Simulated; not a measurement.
Start from PtS2 in the CdI2 type structure (space group P-3m1, No. 164; a = 3.559 Å, c = 4.385 Å; relaxed at the level below, which pulls the layers much too close together: c is far shorter than measured, and the cell is a metal, while real PtS2 is a layered semiconductor). Axes: x lies along a and z along c of the hexagonal cell.

Method: plane-wave PAW DFT at the PBEsol-D3(BJ) level (unnamed code 420 eV), spin-orbit coupling left out.

Modification: the cell is scaled by 1.0288 in all directions, atoms relaxed at fixed cell.

Predict the stress tensor and what it implies for the stiffness.

Stress of the strained cell less that of the base (GPa, compression positive):
```
   -9.3     0.0     0.0
    0.0    -9.3     0.0
    0.0     0.0    -3.4
```

Then B = −ΔP/(ΔV/V₀) with ΔV/V₀ = 0.0889 gives secant stiffness values (nonlinear terms included at this strain): B (at held cell shape, above the free-shape value) ≈ 83 GPa.

As a check, the harmonic strain energy −½ V₀ Δσ:ε is 32 meV/atom; the computed energy rise is 36 meV/atom.

These stiffness values belong to the collapsed metallic cell, not to PtS2 at its measured layer spacing. Whether these cells are dynamically stable was not tested. All final runs are without spin polarisation.
